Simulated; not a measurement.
# Sb, element substitutions

The reference is Sb in the A7 type structure (space group R-3m, No. 166; a = 4.3286 Å, c = 11.3496 Å (hexagonal axes); layered).

Each row replaces one element on all its sites; cell and atoms are relaxed.

The values are results of r2SCAN+rVV10 (PAW; 500 eV plane waves; no spin-orbit coupling), earlier PAW set, not measurements.

**Question.** Only one of these changes the space group of the base. Which?
A) Sb → B
B) Sb → P
C) Sb → Rh

**Answer.** C, Sb → Rh. Computed: Sb → B: R-3m (No. 166); Sb → Rh: Pm-3m (No. 221); Sb → P: R-3m (No. 166)

No phonon test of stability was made. As relaxed here, Rh is a hypothetical phase, not in the database extracts checked. For P in this form, whether it has been made was not checked. The final runs are not spin-polarised. B kept its space group but changed shape markedly on relaxing and may have left the parent's structure type. Its two-atom cell is hypothetical and is not α-boron, which is also R-3m but built of icosahedra. Rh has a high density of states at the Fermi level and may be magnetic at this level. This is not the structure that P has at room temperature and ambient pressure.
